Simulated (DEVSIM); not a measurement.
Structure: TiN/SiO2/p-Ge capacitor, at 300 K.

Layer 1 from the left is SiO2, thickness (nm) 2.50. Layer 2 from the left is Ge, thickness (nm) 5900, Na (cm⁻³) 5e14.

Metal gate on the left, work function 4.7 eV. Fixed charge at the semiconductor interface 0 cm⁻² (in units of +e); no interface traps.

This is a model device: material constants are rounded textbook-type values typed into the input, and sizes, dopings and lifetimes were drawn at random. Values at 300 K.

SiO2: gap (eV) 9, affinity (eV) 0.9, permittivity 3.9. Ge: gap (eV) 0.664, affinity (eV) 4, permittivity 16, Nc (cm⁻³) 1.04e19, Nv (cm⁻³) 6e18.

Simulated with DEVSIM: 1D Poisson equation in equilibrium, Boltzmann statistics, complete ionisation; no quantum confinement or tunnelling. Metal contacts follow the ideal Schottky-Mott rule: no Fermi-level pinning, no interface dipoles.

### Question
What does the simulation give for the flat-band voltage, the minimum of the low-frequency capacitance, the threshold voltage (band bending 2φF)?

### Answer
flat-band voltage 0.28 V; minimum of the low-frequency capacitance 0.0275 μF/cm²; threshold voltage (band bending 2φF) 0.45 V.
